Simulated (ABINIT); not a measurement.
```xyz
2
Lattice="0.0000 1.7985 1.7985 1.7985 0.0000 1.7985 1.7985 1.7985 0.0000" Properties=species:S:1:pos:R:3 pbc="T T T"
B      0.0000     0.0000     0.0000
N      0.8992     0.8992     0.8992
```

Method: PBE, PAW (JTH v2.0 PBE PAW) (plane waves; ABINIT 10.0.3).

The set-up and first iterations of an ABINIT log for BN (F-43m, 2 atoms in the cell):

```
 Symmetries : space group F-4 3 m (#216); Bravais cF (face-center cubic)

 -outvars: echo values of preprocessed input variables --------
            acell      4.8063470977E+00  4.8063470977E+00  4.8063470977E+00 Bohr
          dilatmx      1.08000000E+00
             ecut      1.60000000E+01 Hartree
           ecutsm      5.00000000E-01 Hartree
           ionmov           3
              ixc     -101130
         kptrlatt        4    0    0      0    4    0      0    0    4
          kptrlen      1.92253884E+01
            natom           2
            nband           9
            ngfft          20      20      20
          ngfftdg          30      30      30
             nkpt           8
            nstep          60
             nsym          24
            ntime          40
           ntypat           2
           occopt           3
          optcell           2
        pawecutdg      3.20000000E+01 Hartree
         pawxcdev           0
   [... lines left out ...]
                       2.5000000000E-01  2.5000000000E-01  2.5000000000E-01
            znucl        5.00000    7.00000

== DATASET  1 ==================================================================

 Real(R)+Recip(G) space primitive vectors, cartesian coordinates (Bohr,Bohr^-1):
 R(1)=  0.0000000  3.3986006  3.3986006  G(1)= -0.1471194  0.1471194  0.1471194
 R(2)=  3.3986006  0.0000000  3.3986006  G(2)=  0.1471194 -0.1471194  0.1471194
 R(3)=  3.3986006  3.3986006  0.0000000  G(3)=  0.1471194  0.1471194 -0.1471194
 Unit cell volume ucvol=  7.8510979E+01 bohr^3
 Angles (23,13,12)=  6.00000000E+01  6.00000000E+01  6.00000000E+01 degrees

 Coarse grid specifications (used for wave-functions):

 getcut: wavevector=  0.0000  0.0000  0.0000  ngfft=  20  20  20
         ecut(hartree)=     18.662   => boxcut(ratio)=   2.13976

 Fine grid specifications (used for densities):

 getcut: wavevector=  0.0000  0.0000  0.0000  ngfft=  30  30  30
         ecut(hartree)=     37.325   => boxcut(ratio)=   2.27208

   5.83076110E+01                                ecore*ucvol(ha*bohr**3)

_setup2: Arith. and geom. avg. npw (full set) are     302.172     302.148

=== [ionmov= 3] Broyden-Fletcher-Goldfard-Shanno method (forces,Tot energy)

--- Iteration: ( 1/40) Internal Cycle: (1/1)

---SELF-CONSISTENT-FIELD CONVERGENCE--------------------------------------------
--- !BeginCycle
solver: {iscf: 17, nstep: 60, nline: 4, wfoptalg: 10, }
tolerances: {tolvrs: 1.00E-11, }
...

     iter   Etot(hartree)      deltaE(h)  residm     nres2
 ETOT  1  -12.910226541537    -1.291E+01 3.781E-01 1.326E+01
 ETOT  2  -12.959202173194    -4.898E-02 4.170E-04 1.440E+00
 ETOT  3  -12.957312505320     1.890E-03 1.759E-04 1.380E-01
 ETOT  4  -12.957192888754     1.196E-04 1.150E-04 4.436E-03
 ETOT  5  -12.957214060996    -2.117E-05 1.535E-04 6.225E-04
```

### Question
Will this run converge, and how will it end?

### Answer
The relaxation ended unconverged, though the self-consistent cycle of its first step converged. All 40 relaxation steps were used up with the largest gradient, which comes from the stress on the cell, still at 1.168E-03, above the limit tolmxf of 5.0E-05 Ha/bohr. "Calculation completed" only means that the program ran to its end. It gives no final result for the task that was set. The log goes on:

```
   [... 2 lines left out ...]
 ETOT  8  -12.957216992220    -1.227E-09 1.444E-03 2.412E-07
 ETOT  9  -12.957216992095     1.245E-10 5.493E-04 3.433E-08
 ETOT 10  -12.957216992069     2.648E-11 6.836E-04 2.219E-09
 ETOT 11  -12.957216992068     5.844E-13 1.817E-04 4.065E-12
 At SCF step   11       nres2   =  4.06E-12 < tolvrs=  1.00E-11 =>converged.

 Cartesian components of stress tensor (hartree/bohr^3)
  sigma(1 1)= -4.12988316E-04  sigma(3 2)=  0.00000000E+00
  sigma(2 2)= -4.12988316E-04  sigma(3 1)=  0.00000000E+00
  sigma(3 3)= -4.12988316E-04  sigma(2 1)=  0.00000000E+00

   [... the other relaxation steps left out ...]
 ----iterations are completed or convergence reached----

 reduced coordinates (array xred) for    2 atoms
      -0.000000000000      0.000000000000      0.000000000000
       0.250000000000      0.250000000000      0.250000000000
 cartesian forces (eV/Angstrom) at end:
    1      0.00000000000000    -0.00000000000000     0.00000000000000
    2     -0.00000000000000     0.00000000000000    -0.00000000000000
 frms,max,avg= 3.3938503E-28 4.8180074E-28   0.000E+00  0.000E+00  0.000E+00 e/A
 length scales=  4.842125549735  4.842125549735  4.842125549735 bohr
              =  2.562342482051  2.562342482051  2.562342482051 angstroms
   [... lines left out ...]
 Fermi (or HOMO) energy (hartree) =   0.39712   Average Vxc (hartree)=  -0.46917
   [... lines left out ...]
local_psp           : -7.72455737489626E+00
internal            : -1.29575213307768E+01
'-kT*entropy'       :  2.50878584706553E-16
total_energy        : -1.29575213307768E+01
total_energy_eV     : -3.52592086805906E+02
...

-Cartesian components of stress tensor (GPa)         [Pressure= -3.4365E-01 GPa]
- sigma(1 1)=  3.43649420E-01  sigma(3 2)=  0.00000000E+00
- sigma(2 2)=  3.43649420E-01  sigma(3 1)=  0.00000000E+00
- sigma(3 3)=  3.43649420E-01  sigma(2 1)=  0.00000000E+00

 Calculation completed.
```

The starting cell has typed, rounded lattice constants, without a prior relaxation at this level. Its lattice was rescaled by up to half a per cent.

The run was DFT, PBE, plane waves, PAW (JTH v2.0 PBE PAW). Main settings of its input:

```
key                                          value
----------  --------------------------------------
pseudos     [B.GGA_PBE-JTH.xml, N.GGA_PBE-JTH.xml]
ecut                                         16 Ha
pawecutdg                                    32 Ha
pawxcdev                                         0
occopt                                           3
tsmear                                     0.02 eV
ngkpt                                        4 4 4
nshiftk                                          1
shiftk                                       0 0 0
ecutsm                                      0.5 Ha
potentials                        JTH v2.0 PBE PAW
nband                                            9
```
